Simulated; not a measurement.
An input (r2SCAN, PAW, cutoff 500 eV, without spin-orbit coupling):

Input:
```yaml
crystal:
  lattice:
    - [2.5683266467, 1.4828240808, 4.6003079075]
    - [-2.5683266467, 1.4828240808, 4.6003079075]
    - [0, -2.9656481616, 4.6003079075]
  atoms:
    - { symbol: Li, position: [0.7048232554, 0.7048232554, 0.7048232554] }
    - { symbol: Li, position: [0.2048232554, 0.2048232554, 0.2048232554] }
    - { symbol: Ta, position: [0.9878609565, 0.9878609565, 0.9878609565] }
    - { symbol: Ta, position: [0.4878609565, 0.4878609565, 0.4878609565] }
    - { symbol: O, position: [0.6224983715, 0.8718616641, 0.2626657524] }
    - { symbol: O, position: [0.8718616641, 0.2626657524, 0.6224983715] }
    - { symbol: O, position: [0.2626657524, 0.6224983715, 0.8718616641] }
    - { symbol: O, position: [0.7626657524, 0.3718616641, 0.1224983715] }
    - { symbol: O, position: [0.3718616641, 0.1224983715, 0.7626657524] }
    - { symbol: O, position: [0.1224983715, 0.7626657524, 0.3718616641] }
basis: { ecutwfc: 500, ecutrho_ratio: 4, xc_grid: 4, fft_grid_basis: typed }
kpoints: { mp_grid: { grid: [8, 8, 8] } }
hamiltonian:
  xc: r2scan
  dispersion: none
  pseudopotentials: { kind: paw }
scf: { occupations: { method: fermi_dirac, width: 0.05 } }
relax: { f_tol: 0.01, max_steps: 60, cell: { stress_tol: 0.02, p_target: 0.9 } }
output: { forces: true, stress: true }
checkpoint: { write: state.ck, write_every: 1000 }
```

Question: Which symmetry and how many k-points will the program report, and about how many plane waves at Γ?

Answer: Space group R3c (ITA 161) with 6 operations, k-points 65 of 512, and 2657 plane waves at Γ.

Question: And the final pressure?

Answer: 0.90 GPa (compression positive).

Load acts through the strain it causes; cell and atoms are relaxed under it. No phonon test of stability was made. The cell was made from LiTaO3 (space group R3c, No. 161) by this change: pressure 0.9 GPa.
